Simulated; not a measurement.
**Al2Se3: response to strain**

Take Al2Se3 (space group Cc, No. 9) as the base.

```yaml
crystal:
  lattice:
    - [5.83455, -3.35110, 0.00000]
    - [5.83455, 3.35110, 0.00000]
    - [-3.77472, 0.00000, 6.27596]
  atoms:
    - { symbol: Al, position: [0.55463, 0.36299, 0.87214] }
    - { symbol: Al, position: [0.36299, 0.55463, 0.37214] }
    - { symbol: Al, position: [0.86635, 0.73383, 0.88449] }
    - { symbol: Al, position: [0.73383, 0.86635, 0.38449] }
    - { symbol: Se, position: [0.92313, 0.09141, 0.01245] }
    - { symbol: Se, position: [0.09141, 0.92313, 0.51245] }
    - { symbol: Se, position: [0.24155, 0.40361, 0.98513] }
    - { symbol: Se, position: [0.40361, 0.24155, 0.48513] }
    - { symbol: Se, position: [0.56088, 0.76180, 0.99579] }
    - { symbol: Se, position: [0.76180, 0.56088, 0.49579] }
```

Cartesian axes are those of the cell as printed.

Strains are applied to the cell and any free atomic positions relax; under biaxial strain the out-of-plane vector relaxes too.

The values are results of PBEsol, PAW, 420 eV (spin-orbit coupling left out), not measurements.

Computed cases, in order: biaxial strain −1.24 %, plane normal [001], relaxed out of plane; the unstrained base; biaxial strain +1.26 %, plane normal [001], relaxed out of plane; biaxial strain +1.84 %, plane normal [001], relaxed out of plane.

Between which two neighbouring cases does the gap turn between direct and indirect?

Between biaxial strain −1.24 %, plane normal [001], relaxed out of plane (1.86 eV, direct at Γ) and the unstrained base (1.84 eV, indirect, Γ–C (40 % along) → Γ). The whole series: biaxial strain −1.24 %, plane normal [001], relaxed out of plane: 1.86 eV, direct at Γ; the unstrained base: 1.84 eV, indirect, Γ–C (40 % along) → Γ; biaxial strain +1.26 %, plane normal [001], relaxed out of plane: 1.82 eV, indirect, Γ–C (40 % along) → Γ; biaxial strain +1.84 %, plane normal [001], relaxed out of plane: 1.81 eV, indirect, Γ–C (40 % along) → Γ.

The turn is a close call: in the unstrained base the direct gap at Γ is only about 0.01 eV wider than the indirect one, so spin-orbit coupling, left out here, could shift it. The band edges were sought on a coarse set of points along the path, so the place of the valence-band top is rough.

Stability against distortions was not tested.
